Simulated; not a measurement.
The slab is Si(100) 2x1 dimer surface, one row of 4 dimers, 5 layers, bottom layer H-capped and fixed, every top atom capped by H; cell 7.7 x 15.3 Å; about 5 Å thick over the host's atoms, 24 atoms held; the lower dihydride is canted and the layers over it are shifted sideways by a few tenths of an Å, alike in all states. Level of theory: PBE-D3(BJ) (plane waves to 420 eV, PAW). k mesh 2 x 1 x 1. The slab states were run without spin polarisation. A thicker slab, a larger cell or a denser mesh can move such energies by a tenth of an eV or more. Each barrier is the saddle point's height over the relaxed start (climbing-image NEB, finished by a saddle search where needed); no vibrational corrections are included. The ends were relaxed from one prepared geometry each.

Step: SiH2 inserts into the Si-H bond.

Top of the path, atoms near the reaction:

```
atom    x (Å)   y (Å)   z (Å)
------  -----  ------  ------
Si(7)   4.691   6.364   6.346
Si(32)  1.730   8.308   7.630
Si(34)  4.178   8.309   7.545
Si(38)  4.691  10.253   6.345
H(60)   4.199   8.311   9.315
Si(b0)  5.878   8.289   9.205
H(b1)   5.842   9.503  10.097
H(b2)   5.810   7.090  10.115
```

A partial Hessian moves only the atoms 7, 32, 34, 38, 60, b0, b1, b2; the rest stay at rest.

What modes does it give at the top, and is this a first-order saddle within these atoms?

187i, 38, 91, 138, 144, 197, 206, 333, 336, 347, 358, 382, 383, 418, 422, 444, 470, 512, 730, 879, 982, 1469, 2078, 2105 cm^-1. One clearly imaginary mode, so it is.

At the start the same atoms give 72, 98, 134, 145, 192, 212, 232, 258, 330, 342, 371, 378, 382, 424, 430, 465, 520, 574, 629, 632, 883, 1919, 2003, 2026 cm^-1. What is the zero-point correction to the barrier?

Zero-point correction -0.01 eV, half the sum of the real modes at the top less that at the start, which turns the barrier of 0.19 eV into 0.18 eV.
